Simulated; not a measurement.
Consider the formation energy of C19(NF)4 (P-43n) from the elements. Reaction: 19 C (graphite) + 2 F2 (gas) + 2 N2 (gas) → C19(NF)4 (P-43n). A negative value means that the right-hand side lies lower. The value is per atom of the solid.

C19(NF)4 (P-43n), 54 atoms in the cell; this is a structure built by hand that this text hasn't matched to a measured one, k-point mesh 5×5×5 on the run's own vectors.
```yaml
crystal:
  lattice:
    - [6.72012, 0.00000, 0.00000]
    - [0.00000, 6.72012, 0.00000]
    - [0.00000, 0.00000, 6.72012]
  atoms:
    - { symbol: C, position: [0.25000, 0.00000, 0.50000] }
    - { symbol: C, position: [0.75000, 0.00000, 0.50000] }
    - { symbol: C, position: [0.50000, 0.25000, 0.00000] }
    - { symbol: C, position: [0.50000, 0.75000, 0.00000] }
    - { symbol: C, position: [0.00000, 0.50000, 0.25000] }
    - { symbol: C, position: [0.00000, 0.50000, 0.75000] }
    - { symbol: N, position: [0.18581, 0.18581, 0.18581] }
    - { symbol: N, position: [0.81419, 0.81419, 0.18581] }
    - { symbol: N, position: [0.81419, 0.18581, 0.81419] }
    - { symbol: N, position: [0.18581, 0.81419, 0.81419] }
    - { symbol: C, position: [0.68450, 0.68450, 0.31550] }
    - { symbol: C, position: [0.31550, 0.31550, 0.31550] }
    - { symbol: C, position: [0.68450, 0.31550, 0.68450] }
    - { symbol: C, position: [0.31550, 0.68450, 0.68450] }
    - { symbol: C, position: [0.81550, 0.81550, 0.81550] }
    - { symbol: C, position: [0.18450, 0.18450, 0.81550] }
    - { symbol: C, position: [0.18450, 0.81550, 0.18450] }
    - { symbol: C, position: [0.81550, 0.18450, 0.18450] }
    - { symbol: N, position: [0.31419, 0.31419, 0.68581] }
    - { symbol: N, position: [0.68581, 0.68581, 0.68581] }
    - { symbol: N, position: [0.31419, 0.68581, 0.31419] }
    - { symbol: N, position: [0.68581, 0.31419, 0.31419] }
    - { symbol: C, position: [0.99797, 0.30658, 0.11982] }
    - { symbol: C, position: [0.00203, 0.69342, 0.11982] }
    - { symbol: C, position: [0.00203, 0.30658, 0.88018] }
    - { symbol: C, position: [0.99797, 0.69342, 0.88018] }
    - { symbol: C, position: [0.11982, 0.99797, 0.30658] }
    - { symbol: C, position: [0.11982, 0.00203, 0.69342] }
    - { symbol: C, position: [0.88018, 0.00203, 0.30658] }
    - { symbol: C, position: [0.88018, 0.99797, 0.69342] }
    - { symbol: C, position: [0.30658, 0.11982, 0.99797] }
    - { symbol: C, position: [0.69342, 0.11982, 0.00203] }
    - { symbol: C, position: [0.30658, 0.88018, 0.00203] }
    - { symbol: C, position: [0.69342, 0.88018, 0.99797] }
    - { symbol: C, position: [0.80658, 0.50203, 0.38018] }
    - { symbol: C, position: [0.19342, 0.49797, 0.38018] }
    - { symbol: C, position: [0.80658, 0.49797, 0.61982] }
    - { symbol: C, position: [0.19342, 0.50203, 0.61982] }
    - { symbol: C, position: [0.50203, 0.61982, 0.19342] }
    - { symbol: C, position: [0.49797, 0.61982, 0.80658] }
    - { symbol: C, position: [0.49797, 0.38018, 0.19342] }
    - { symbol: C, position: [0.50203, 0.38018, 0.80658] }
    - { symbol: C, position: [0.61982, 0.80658, 0.49797] }
    - { symbol: C, position: [0.61982, 0.19342, 0.50203] }
    - { symbol: C, position: [0.38018, 0.80658, 0.50203] }
    - { symbol: C, position: [0.38018, 0.19342, 0.49797] }
    - { symbol: F, position: [0.00000, 0.00000, 0.00000] }
    - { symbol: F, position: [0.50000, 0.50000, 0.50000] }
    - { symbol: F, position: [0.25000, 0.50000, 0.00000] }
    - { symbol: F, position: [0.75000, 0.50000, 0.00000] }
    - { symbol: F, position: [0.00000, 0.25000, 0.50000] }
    - { symbol: F, position: [0.00000, 0.75000, 0.50000] }
    - { symbol: F, position: [0.50000, 0.00000, 0.25000] }
    - { symbol: F, position: [0.50000, 0.00000, 0.75000] }
```

C (graphite, P6₃/mmc), 4 atoms in the cell, k-point mesh 18×18×6 on the run's own vectors. Conventional cell: a = b = 2.465 Å, c = 6.742 Å, α = β = 90.00°, γ = 120.00°.

An isolated F2 molecule (singlet) in a box of 11 × 11 × 13 Å.

An isolated N2 molecule (singlet) in a box of 11 × 11 × 13 Å.

All numbers come from an electronic-structure code, plane waves with PAW, the program's default PAW set, cutoff 420 eV, 500 eV for r2SCAN. The structures are at rest with PBE+D3(BJ); other levels are single points on them. HSE06 runs on coarser k-point meshes, mended by the PBE difference between the two meshes. Some cells are metallic or hold partly filled levels, where a hybrid on a coarse mesh is less sure. Neutral cells; Fermi-Dirac smearing of at most 0.05 eV in the solids, energies taken to zero width. The lattices are those relaxed with PBE+D3(BJ), so at other levels the solids can be strained, which adds to the spread. Larger cells are relaxed from a start prepared with the learned potential CHGNet, on a coarser mesh till forces fall under 0.03 eV/Å, which some starts already meet. A dispersion term (D3(BJ), or D4 for r2SCAN) was computed beside these levels and is taken off wherever the name lacks it. No zero-point or thermal terms. No structure search was made; lower ones may exist.

Levels: PBE, PBE+D3(BJ), LDA, r2SCAN, r2SCAN+D4, HSE06.

Task: Is the change downhill or uphill at each level?

Result: uphill: PBE (0.17), PBE+D3(BJ) (0.11), r2SCAN (0.10), r2SCAN+D4 (0.08), HSE06 (0.11); downhill: LDA (-0.13) (values in eV/atom; within 0.02 eV/atom of zero counts as too close to call). The levels span 0.30 eV/atom, from LDA (-0.13) to PBE (0.17). They disagree on the sign.
